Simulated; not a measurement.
Defect: Sn-vacancy pair (Sn on one host In site, one O site vacant) in bixbyite In2O3, charge state +3. The step: a nearby O atom hops onto the vacant site (Sn-vacancy distance between ideal sites 2.21 → 4.07 Å); the atom moves 2.65 Å along (-0.20, -0.16, 0.00) of the unit cell; the moving atom starts with neighbours In at 2.10, In at 2.24, In at 2.28, In at 2.43 Å and ends with In at 2.12, In at 2.36, In at 2.49; Sn at 2.15 Å. DFT values are from the program (plane-wave PAW, 420 eV unless said) in a cell of 80 host sites, spin-restricted, static, with no finite-size correction. The charge state is imposed; whether it is stable for some Fermi level was not computed. Forms of the defect that were not tried may lie lower. The start lies 0.35 eV above the lowest site run (PBE). For the PBE band: the saddle point's order was not checked.

```csv
Level,Forward barrier (eV),Cost of the band or of the saddle's single point
"PBE, a 2×2×2 k-point mesh shifted by half a step, band relaxed",0.49,about 2.3 core-hours (a rough figure)
"r2SCAN at 500 eV, a 2×2×2 k-point mesh shifted by half a step, same geometries",0.63,around 11 core-minutes (rough)
```

The program is a code for electronic structure.
